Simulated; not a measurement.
The parent structure is SiS2 (space group Ibam, No. 72; a = 6.366 Å, b = 11.127 Å, c = 5.593 Å; made of chains). Axes: x, y, z lie along a, b, c of the conventional cell.

The change: uniaxial strain ε_yy = +2.01 %, all other strain components held at zero, atoms relaxed at fixed cell.

Levels (PAW): PBE (420 eV, no spin-orbit coupling); r2SCAN (500 eV, spin-orbit coupling left out); HSE06 (420 eV, no spin-orbit coupling); PBE+SOC (420 eV, noncollinear with spin-orbit coupling).

One geometry, relaxed with PBE, under each level:

| level | band gap | lowest conduction level above the VBM at special points | pressure |
|---|---|---|---|
| PBE | 3.10 eV | G₀ 3.12 eV; Λ₀ 3.12 eV; S 3.39 eV; R 3.40 eV | -0.2 kbar |
| r2SCAN | 3.52 eV | G₀ 3.54 eV; Λ₀ 3.54 eV; S 3.82 eV; R 3.84 eV | -12.8 kbar |
| HSE06 | ___ | ___ | – |
| PBE+SOC | 3.10 eV | G₀ 3.12 eV; Λ₀ 3.12 eV; S 3.39 eV; R 3.40 eV | -0.2 kbar |

Problem. Give the withheld HSE06 results: the band gap, and the lowest conduction level above the VBM at G₀, Λ₀, S and Γ.

Solution. 
- HSE06, band gap: 4.23 eV
- HSE06, lowest conduction level above the VBM at special points: G₀ 4.26 eV; Λ₀ 4.26 eV; S 4.56 eV; Γ 5.02 eV

Single points use the geometry relaxed with PBE. Their cutoffs differ, which shifts pressures a little. HSE06 gaps are upper bounds (no full band path). The spin-orbit shifts are approximate. Whether these cells are dynamically stable was not tested. No dispersion term is included, though only weak forces hold the chains together, so the chains lie much too far apart in this cell, and the levels are those of the expanded crystal.
